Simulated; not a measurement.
Mn5Ge3 (P6₃/mcm, No. 193), treated with r²SCAN-D4 (PAW).

Run with plane-wave cutoff 500 eV, 6×6×8 k mesh (along the axes of the cell as run), Fermi–Dirac smearing 0.05 eV, spin-polarised start, scalar-relativistic PAW data made under PBE.

Cell (relaxed at this level; an interatomic distance lies near a switch in the D4 dispersion term, which can move the relaxed cell):

```
Mn5Ge3
1.0
    7.16242     0.00000     0.00000
   -3.58121     6.20283     0.00000
    0.00000     0.00000     4.97975
Mn Ge
10 6
Direct
  0.24110   0.24110   0.75000
  0.75890   0.75890   0.25000
  0.00000   0.24110   0.25000
  0.00000   0.75890   0.75000
  0.75890   0.00000   0.75000
  0.24110   0.00000   0.25000
  0.33333   0.66667   0.00000
  0.66667   0.33333   0.00000
  0.66667   0.33333   0.50000
  0.33333   0.66667   0.50000
  0.60488   0.00000   0.25000
  0.39512   0.00000   0.75000
  0.60488   0.60488   0.75000
  0.39512   0.39512   0.25000
  0.00000   0.60488   0.25000
  0.00000   0.39512   0.75000
```

Give the computed magnetic moment (largest site, within a sphere).


- magnetic moment (largest site, within a sphere): 3.43 μB

The run finds no gap.

Note: the magnetic order (ferromagnetic, all Mn moments parallel) was assumed, not searched for or taken from measurement; the relaxation could not lower the start's symmetry, so the cell can be a saddle point above a distorted one.

Moments are spin moments.
